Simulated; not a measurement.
Surface energy of the (11-22) surface of hcp Os in its 1x1 cell, outermost plane spacing 1.16 Å in the ideal cut, worked from total energies, which count from the potentials' own zero.

All values below come from LDA, at the PBE geometry (plane waves to 420 eV, PAW).

Slab: 20 atoms, 10.5 Å thick at the start (thin: gaps and levels are the slab's own); k 8x7x1, smearing 0.1 eV, dipole-corrected; single point; on the structure that PBE left under its start's symmetry; no spin, no spin-orbit, no U.

| quantity | value |
|---|---|
| slab, Os20 | -222355.6656 eV |
| bulk cell, Os2, on the slab's in-plane mesh | -22236.9195 eV |
| area of one face | 24.547 Å² |

### Question
What surface energy follows, as the mean over the slab's two faces?

### Answer
the slab holds N = 10 bulk cells, so E(slab) − N·E(bulk) = 13.529 eV. Divided by 2A = 49.09 Å² this is 275.6 meV/Å², and with 1 eV/Å² = 16.02 J/m², γ = 4.42 J/m².
